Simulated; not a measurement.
Bader charge (e) of the atoms of the slab's upper half, from the top down, for the (0001) surface of WC-type MoN in its 1x1 cell (cut with top plane Mo, bottom plane N), outermost plane spacing 1.43 Å in the ideal cut.

Level of theory: PBE (plane waves to 420 eV, PAW).

Model: 8-atom slab, Mo4N4, 10.0 Å thick at the start (thin: gaps and levels are the slab's own), 15x15x1 mesh, Fermi-Dirac 0.1 eV, dipole correction, all atoms relaxed; held to the start's symmetry, so lower structures may exist; no spin, no spin-orbit, no U.

### Question
The atoms and their depths (Å) are Mo8 0.00, N7 1.36, Mo6 2.77, N5 4.21. Give the Bader charge (e) of each.

### Answer
Mo8 0.65, N7 -1.32, Mo6 1.34, N5 -1.36.
